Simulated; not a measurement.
Starting structure for the (100) surface of germanium, 1 pair of surface atoms bonded, Si on all atoms bonded under the surface atoms, H on every dangling bond (bottom of the slab: built like the top, H on every dangling bond, free).

```yaml
crystal:
  lattice:
    - [8.14587, 0.00000, 0.00000]
    - [0.00000, 4.07294, 0.00000]
    - [0.00000, 0.00000, 32.00000]
  atoms:
    - { symbol: Ge, position: [0.34679, 0.00000, 0.29750] }
    - { symbol: Ge, position: [0.65321, 0.00000, 0.29750] }
    - { symbol: Ge, position: [0.25000, 0.50000, 0.34250] }
    - { symbol: Ge, position: [0.75000, 0.50000, 0.34250] }
    - { symbol: Ge, position: [0.50000, 0.50000, 0.38750] }
    - { symbol: Ge, position: [0.00000, 0.50000, 0.38750] }
    - { symbol: Ge, position: [0.50000, 0.00000, 0.43250] }
    - { symbol: Ge, position: [0.00000, 0.00000, 0.43250] }
    - { symbol: Ge, position: [0.75000, 0.00000, 0.47750] }
    - { symbol: Ge, position: [0.25000, 0.00000, 0.47750] }
    - { symbol: Ge, position: [0.75000, 0.50000, 0.52250] }
    - { symbol: Ge, position: [0.25000, 0.50000, 0.52250] }
    - { symbol: Ge, position: [0.00000, 0.50000, 0.56750] }
    - { symbol: Ge, position: [0.50000, 0.50000, 0.56750] }
    - { symbol: Ge, position: [0.00000, 0.00000, 0.61250] }
    - { symbol: Ge, position: [0.50000, 0.00000, 0.61250] }
    - { symbol: Si, position: [0.25000, 0.00000, 0.65750] }
    - { symbol: Si, position: [0.75000, 0.00000, 0.65750] }
    - { symbol: Ge, position: [0.34679, 0.50000, 0.70250] }
    - { symbol: Ge, position: [0.65321, 0.50000, 0.70250] }
    - { symbol: H, position: [0.29356, 0.00000, 0.25035] }
    - { symbol: H, position: [0.70644, 0.00000, 0.25035] }
    - { symbol: H, position: [0.29356, 0.50000, 0.74965] }
    - { symbol: H, position: [0.70644, 0.50000, 0.74965] }
```

Computed with PBE (plane waves to 420 eV, PAW).

Set-up: 24 atoms, 16.0 Å thick at the start with caps and adatoms; mesh 4x7x1; 0.025 eV smearing; dipole correction on; 4 atoms held, the rest relaxed; symmetry of the start imposed; no spin, no spin-orbit, no U. Held atoms (counted from 1): 9, 10, 11, 12.

**Question.** Which atoms move most when this structure relaxes, how far, and what energy is gained?

**Answer.** the energy falls by 1.03 eV. In PBE it lies 0.15 eV a 1x1 cell over the lowest computed structure of the same composition (1 pair of surface atoms bonded, Si on all surface atoms, H on every dangling bond). Moves over a fifth of the largest (Å, atoms counted from 1):

```csv
atom,Δx,Δy,Δz
H23,-0.09,0.00,-0.33
H24,0.09,0.00,-0.33
Ge19,-0.03,0.00,-0.30
Ge20,0.03,0.00,-0.30
H21,-0.11,0.00,0.22
H22,0.11,0.00,0.22
Ge1,-0.02,0.00,0.17
Ge2,0.02,0.00,0.17
Ge16,0.00,0.00,-0.14
Si17,0.13,0.00,-0.06
Si18,-0.13,0.00,-0.06
Ge5,0.00,0.00,0.13
Ge15,0.00,0.00,0.13
Ge3,0.11,0.00,0.00
Ge4,-0.11,0.00,0.00
Ge6,0.00,0.00,-0.11
Ge14,0.00,0.00,-0.08
Ge13,0.00,0.00,0.07
```

Path of the relaxation:

| step | E − E_final (eV) | largest force component (eV/Å) |
|---|---|---|
| 1 | 1.031 | 1.252 |
| 2 | 0.117 | 0.458 |
| 3 | 0.004 | 0.119 |
| 4 | 0.000 | 0.017 |
| 5 | 0.000 | 0.017 |
